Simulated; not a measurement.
## A computed series for Mg2Ge: response to strain

Consider Mg2Ge in the anti-fluorite structure (space group Fm-3m, No. 225; a = 6.4212 Å). Axes: x, y, z lie along the cube axes.

Strains are applied to the cell and any free atomic positions relax; under biaxial strain the out-of-plane vector relaxes too.

Calculations: PBE, PAW, 420 eV (no SOC).

Notes on the quantities. energy relative to the base: free energy F.

```tsv
biaxial strain, plane normal [111], relaxed out of plane (%)	energy relative to the base (meV/atom)
-1.67	4.7
-1.25	?
-0.83	1.1
-0.42	0.3
0	0.0
```

### Question
Fit ΔE = Aε² + Bε³ (ε in %) to the rows shown and predict the withheld row.

### Answer
Least squares on the printed values gives A = 1.53 and B = -0.090 meV/atom (largest residual 0.0 meV/atom); this predicts 2.6 meV/atom, and the run gives 2.6 meV/atom, in agreement.

No phonon test of stability was made.
